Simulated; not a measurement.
# Step by step: formation energy of PtTe (P4/mmm) from the elements

This concerns the formation energy of PtTe (P4/mmm) from the elements. Reaction: Te (P3₁21) + Pt (fcc) → PtTe (P4/mmm). The sign is products less reactants. The value is per atom of the solid.

PtTe (P4/mmm), 2 atoms in the cell; this is a structure built by hand that this text hasn't matched to a measured one; metallic (partly filled levels) with PBE. Conventional cell: a = b = 3.5788 Å, c = 3.0561 Å, α = β = γ = 90.00°.

The program with PAW potentials; structures come from PBE+D3(BJ) relaxations, nuclei static, no net charge. The program runs with its PAW set soft_1. Other levels take these structures. The lattices are those relaxed with PBE+D3(BJ), so at other levels the solids can be strained, which adds to the spread. Space groups of crystals are read within 0.01 Å. The runs are scalar-relativistic, without spin-orbit coupling.

Total energies of the cells in eV, at zero smearing width. They compare only within one column; the weights balance every element.

| cell | atoms | weight | PBE+D3(BJ) | LDA |
|---|---|---|---|---|
| PtTe (P4/mmm) | 2 | +3 | -19505.75678 | -19073.24605 |
| Te (P3₁21) | 3 | −1 | -20941.47473 | -20481.80726 |
| Pt (fcc) | 1 | −3 | -12525.47242 | -12246.26748 |

PBE+D3(BJ): 3 × (-19505.75678) − (-20941.47473) − 3 × (-12525.47242) = 0.622 eV; dividing by 6 atoms gives 0.10 eV/atom.

LDA: 3 × (-19073.24605) − (-20481.80726) − 3 × (-12246.26748) = 0.872 eV; dividing by 6 atoms gives 0.15 eV/atom.

What follows from the PBE+D3(BJ) value: A formula unit of PtTe has 2 atoms, so it forms with 0.1036 × 2 = 0.207 eV, or 20.0 kJ/mol at 96.485 kJ/mol per eV.
